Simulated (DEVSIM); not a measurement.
## abrupt GaP p-n junction

Structure: abrupt GaP p-n junction, at 300 K.

| layer (left to right) | material | thickness (μm) | Nd (cm⁻³) | Na (cm⁻³) | τn (s) | τp (s) |
|---|---|---|---|---|---|---|
| 1 | GaP | 0.300 | - | 2.4e17 | 1.1e-7 | 1.1e-7 |
| 2 | GaP | 20.0 | 1.2e15 | - | 1.1e-7 | 1.1e-8 |

Left contact: ohmic. Right contact: ohmic. Voltage is applied to the left contact. Recombination: SRH at mid-gap, radiative, Auger. Mobility is constant in doping.

This is a model device: material constants are rounded textbook-type values typed into the input, and sizes, dopings and lifetimes were drawn at random. Values at 300 K.

```
parameter         GaP
-------------  ------
gap (eV)         2.26
affinity (eV)     3.8
permittivity     11.1
Nc (cm⁻³)      1.8e19
Nv (cm⁻³)      1.9e19
μn (cm²/Vs)       250
μp (cm²/Vs)       150
B (cm³/s)       1e-13
Cn (cm⁶/s)      1e-30
Cp (cm⁶/s)      1e-30
```

Simulated with DEVSIM: 1D drift-diffusion, Boltzmann statistics, complete ionisation; no tunnelling, impact ionisation, image-force lowering or self-heating.

```
Quantity                                           Result
---------------------------------------------  ----------
Potential step across the device at zero bias     1.898 V
Largest field in the device at zero bias       35000 V/cm
Dark forward voltage at 1 A/cm²                   1.778 V
Dark forward voltage at 100 A/cm²                 2.441 V
```

Dark forward current:

```
V (V)  J (A/cm²)
-----  ---------
0.50     3.8e-13
0.75     5.4e-11
0.85     4.0e-10
0.95      2.9e-9
1.05      2.2e-8
1.15      1.7e-7
1.25      1.3e-6
1.30      3.8e-6
1.40      3.4e-5
1.50     0.00044
1.60      0.0100
1.70        0.22
1.80         1.4
1.90         4.2
2.00          11
2.10          22
2.20          39
2.30          60
2.40          87
2.50         120
2.60         160
2.65         180
2.75         220
2.85         270
2.95         310
3.05         370
3.15         420
3.25         480
```

Small-signal capacitance in reverse bias (quasi-static):

```json
[
 {"V (V)": "-0.04", "C (nF/cm²)": "7.10"},
 {"V (V)": "-0.1", "C (nF/cm²)": "6.99"},
 {"V (V)": "-0.2", "C (nF/cm²)": "6.82"},
 {"V (V)": "-0.3", "C (nF/cm²)": "6.65"},
 {"V (V)": "-0.4", "C (nF/cm²)": "6.50"},
 {"V (V)": "-0.6", "C (nF/cm²)": "6.22"},
 {"V (V)": "-0.8", "C (nF/cm²)": "5.98"},
 {"V (V)": "-1", "C (nF/cm²)": "5.76"},
 {"V (V)": "-1.3", "C (nF/cm²)": "5.48"},
 {"V (V)": "-1.6", "C (nF/cm²)": "5.23"},
 {"V (V)": "-2", "C (nF/cm²)": "4.95"}
]
```
